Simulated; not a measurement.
## Molecules adsorbed on C(100)-2x1

Surface: C(100) 2x1 dimer surface, 2 rows of 3 dimers, 6 layers, bottom layer H-capped and fixed; cell 10.1 x 7.5 Å; about 4 Å thick over the host's atoms, 24 atoms held. These are PBE-D3(BJ) (plane waves to 420 eV, PAW) values and carry that method's errors. Energies are static, against the free molecule and the relaxed surface, one molecule a surface cell, each from one prepared geometry; negative means bound. Cells are small and meshes coarse, so shifts of a tenth of an eV are possible. Spin was allowed only where an open shell was expected (on metallic slabs mostly not); no spin-orbit coupling or Hubbard U.

| molecule | D3 part (eV) | adsorption energy (eV) |
|---|---|---|
| HF | -0.10 | -0.22 |
| SiF4 | -0.25 | -0.25 |
| TiF4 | -0.33 | -0.34 |
| DMZ | -0.46 | -0.75 |
| BF3 | -0.31 | -0.32 |
| MoF6 | -0.39 | -0.49 |
| SiH4 | -0.27 | ? |

Question: Fit the adsorption energy against its dispersion part for the complete rows, predict the missing entry, and say how much of the binding the dispersion term explains on this surface.

Answer: Means: D3 part -0.307, adsorption energy -0.395 eV; sum of products of deviations 0.1052, sum of squared deviations of the D3 part 0.0769; slope 1.37, intercept 0.02 eV, scatter 0.09 eV (root mean square). Prediction: 1.37 x (-0.27) + (0.02) = -0.35 eV; computed: -0.26 eV, a miss of 0.09 eV. The line accounts for 74 % of the variance of the fitted rows.

Here DMZ is dimethylzinc; TiF4 is the monomer.
